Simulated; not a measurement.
Input and output of a relaxation of cell and atoms for GeO2 (P4_2/mnm, 6 atoms in the cell).

Method of the run: PBE, PAW files (plane waves).

```
GeO2
1.0
    4.38948     0.00000     0.00000
    0.00000     4.38948     0.00000
    0.00000     0.00000     2.86155
Ge O
2 4
Cartesian
  2.19474   2.19474   1.43078
  0.00000   0.00000   0.00000
  3.04731   3.04731   0.00000
  1.34217   1.34217   0.00000
  3.53691   0.85257   1.43078
  0.85257   3.53691   1.43078
```

Reference input (self-consistent single point, DFT, PBE, plane waves, PAW files): kpoints.mp_grid.grid = 7 7 10; hamiltonian.xc = pbe; hamiltonian.pseudopotentials = {kind: paw} (the program's default PAW files); scf.occupations.method = fermi_dirac; scf.occupations.width = 0.05 eV. This run's input differs from it in these lines:

```diff
@@ -19,2 +19,4 @@
   occupations: { method: fermi_dirac, width: 0.05 eV }
+relax:
+  cell: {}
 output:
```

Output, abridged:

```
   [... SCF lines of the steps left out ...]
relax step   1: F+E_penalty+E_count = -10859.20861843 eV  Δ(F+E_penalty+E_count) = +0.000e0 eV  max|allowed force component| = 8.471e-2 eV/Å  Δτ_max = 0.0000 Å  P = +14.557 GPa  Ω = 55.135 Å³  (8 SCF iters, dr2 threshold 1.00e-7 eV, accepted)
relax step   2: F+E_penalty+E_count = -10859.31032732 eV  Δ(F+E_penalty+E_count) = -1.017e-1 eV  max|allowed force component| = 9.130e-4 eV/Å  Δτ_max = 0.0017 Å  P = +6.114 GPa  Ω = 56.842 Å³  energy of the carried Pulay correction = -6.487e-3 eV  [...]
   [... lines left out ...]
relax step   8: F+E_penalty+E_count = -10859.34914899 eV  Δ(F+E_penalty+E_count) = +2.770e-4 eV  max|allowed force component| = 5.619e-4 eV/Å  Δτ_max = 0.0007 Å  P = +0.023 GPa  Ω = 58.518 Å³  energy of the carried Pulay correction = -5.107e-4 eV  [...]
relax step   9: F+E_penalty+E_count = -10859.34972200 eV  Δ(F+E_penalty+E_count) = -5.730e-4 eV  max|allowed force component| = 6.121e-4 eV/Å  Δτ_max = 0.0000 Å  P = +0.029 GPa  Ω = 58.518 Å³  stress off target by 4.02e-2 GPa  SCF on the basis [...]
basis re-selected at this cell: Δ(F+E_penalty+E_count) = -5.730e-4 eV, ΔP = +0.007 GPa vs the last step
the relaxation is at rest under the 16 symmetry operations that the run kept from its start: a minimum is not shown …
Stability not checked: this state was not tested for a lower state beside it, because too few of the mixer's solves of this state at the end of the SCF gave a …
Free energy (F): -10859.349722 eV
Internal energy: -10859.349722 eV  (E = F + TS)
   [... lines left out ...]
Fermi energy:    10.168340 eV
  cell:  # Å, volume = 58.5181 Å³
   [... lines left out ...]
    - { symbol: Ge, position: [1.687411689730461e-17, 1.6875146065724984e-17, 0.0] }
    - { symbol: O, position: [0.6928789385117569, 0.6928789385117569, 0.0] }
    - { symbol: O, position: [0.3071210614882431, 0.3071210614882431, 0.0] }
    - { symbol: O, position: [0.807121061488243, 0.1928789385117569, 0.5] }
    - { symbol: O, position: [0.1928789385117569, 0.807121061488243, 0.5] }
```

The run converged. 

Summary of the result:
* **Free energy E − TS (on the zero of these files)**: -10859.3497 eV
* **Gap on the k-point mesh**: 1.22 eV
* **Pressure**: 0.03 GPa
* **Final cell**: a = b = 4.4878 Å, c = 2.9055 Å, α = β = γ = 90.00°
* **Final volume per atom**: 9.75 Å³
* **Relaxation steps**: 9

The starting cell comes from a database of computed structures (which also holds hypothetical and non-ambient phases and stackings), without a prior relaxation at this level. Its lattice was rescaled by a random factor within 2.5 % of one. The relaxation keeps the symmetry of its start, so its end need not be a minimum. The program's pressure includes its estimate of the finite-basis (Pulay) stress. Without the estimate this run gives -0.54 GPa.

Cost on one core of a shared machine: roughly 30 s.

Keys are those of the program.
